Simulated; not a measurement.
# PbTiO3/LaScO3 cubic perovskite (001) superlattice La4Pb4Sc3Ti5O24 on PbTiO3, with like interfaces (PbTiO3 and LaScO3 held in this type, which need not be the stable form; untilted and non-polar, as the cell's symmetry holds it, where a distortion can lie lower)

A (001) superlattice of 4 unit cells of PbTiO3 and 4 of LaScO3 (both in the cubic perovskite type), in-plane lattice that of PbTiO3; the last plane of LaScO3 is replaced by that of PbTiO3, so both interfaces are alike; the cell holds Pb4O24Ti5La4Sc3 (PbTiO3 and LaScO3 held in this type, which need not be the stable form; untilted and non-polar, as the cell's symmetry holds it, where a distortion can lie lower).

Level of theory: PBE (plane waves to 420 eV, PAW). Scalar-relativistic, without spin–orbit coupling; the runs are not spin-polarised; with elements this heavy it can move edges by tenths of an eV. Its k-point mesh 9×9×1, Fermi–Dirac width 0.05 eV.

* **period**: 32.26 Å
* **in-plane lattice vector**: 3.967 Å
* **strain of bulk LaScO3 held on this lattice, in plane and along the normal**: -2.56 %, then +1.30 %
* **PBE gap of the superlattice by band count**: none or nearly none, so that it is metallic at this level
* **band offsets**: not given, since the middle of a layer isn't like its bulk (the averaged potential bends, or planes rumple or pair)

```xyz
40
Lattice="3.9665 0.0000 0.0000 0.0000 3.9665 0.0000 0.0000 0.0000 32.2557" Properties=species:S:1:pos:R:3 pbc="T T T"
Pb     0.0000     0.0000     2.0768
O      1.9833     1.9833     1.8608
Ti     1.9833     1.9833     3.9433
O      1.9833     0.0000     3.8631
O      0.0000     1.9833     3.8631
Pb     0.0000     0.0000     5.9709
O      1.9833     1.9833     5.8866
Ti     1.9833     1.9833     7.9011
O      1.9833     0.0000     7.9011
O      0.0000     1.9833     7.9011
Pb     0.0000     0.0000     9.8313
O      1.9833     1.9833     9.9157
Ti     1.9833     1.9833    11.8589
O      1.9833     0.0000    11.9391
O      0.0000     1.9833    11.9391
Pb     0.0000     0.0000    13.7254
O      1.9833     1.9833    13.9414
Ti     1.9833     1.9833    15.8682
O      1.9833     0.0000    16.0627
O      0.0000     1.9833    16.0627
La     0.0000     0.0000    17.8518
O      1.9833     1.9833    17.8305
Sc     1.9833     1.9833    19.9133
O      1.9833     0.0000    19.9172
O      0.0000     1.9833    19.9172
La     0.0000     0.0000    21.9657
O      1.9833     1.9833    21.9664
Sc     1.9833     1.9833    24.0290
O      1.9833     0.0000    24.0290
O      0.0000     1.9833    24.0290
La     0.0000     0.0000    26.0923
O      1.9833     1.9833    26.0915
Sc     1.9833     1.9833    28.1446
O      1.9833     0.0000    28.1407
O      0.0000     1.9833    28.1407
La     0.0000     0.0000    30.2061
O      1.9833     1.9833    30.2275
Ti     1.9833     1.9833    -0.0660
O      1.9833     0.0000    -0.2605
O      0.0000     1.9833    -0.2605
```
